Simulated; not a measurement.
## Effect of pressure 0.3 GPa on V3Ga

The reference is V$_{3}$Ga in the A15 (Cr3Si type) structure (space group Pm-3n, No. 223; a = 4.723 Å; a cell from a computed database, its experimental status unchecked).

Now apply this change: a hydrostatic pressure of 0.3 GPa.

Calculations: DFT with PBEsol, PAW potentials and a 420 eV plane-wave cutoff, no SOC. Settings: 10×10×10 k-points, 0.05 eV Fermi–Dirac smearing.

```csv
quantity,base,changed,shift
volume per atom,13.17 Å³,13.14 Å³,-0.022 Å³
density,7.02 g/cm³,7.03 g/cm³,+0.01 g/cm³
enthalpy H = E + PV relative to the base's energy,–,+0.02 eV/atom,–
band gap,zero,zero,–
```

Load acts through the strain it causes; cell and atoms are relaxed under it. Whether these cells are dynamically stable was not tested. Starting moments died away, wholly or in part, for the base; another magnetic solution may exist. All final runs are without spin polarisation. V3Ga has a high density of states at the Fermi level and may be magnetic at this level.
